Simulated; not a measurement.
Data:

End structure of a constructed model of the (110) surface of bcc Ta, a layer of Pd in place of the second plane (bottom of the slab: a bare face, its two planes held):

```xyz
6
Lattice="2.8744 0.0000 0.0000 -0.9581 2.7100 0.0000 0.0000 0.0000 27.5000" Properties=species:S:1:pos:R:3 pbc="T T T"
Ta     0.9581     1.3550     8.0687
Ta     0.0000     0.0000    10.4156
Ta     0.9581     1.3550    12.7514
Ta     0.0000     0.0000    15.0468
Pd     0.9581     1.3550    17.2552
Ta     0.0000     0.0000    19.4156
```

Set-up: 6 atoms, 11.4 Å thick at the start; mesh 14x14x1; 0.1 eV smearing; dipole correction on; 2 atoms held, the rest relaxed; symmetry of the start imposed; no spin, no spin-orbit, no U. It is one candidate, not shown to be the stable structure of the face.

Give the work function of the top face at the level PBE.

4.79 eV
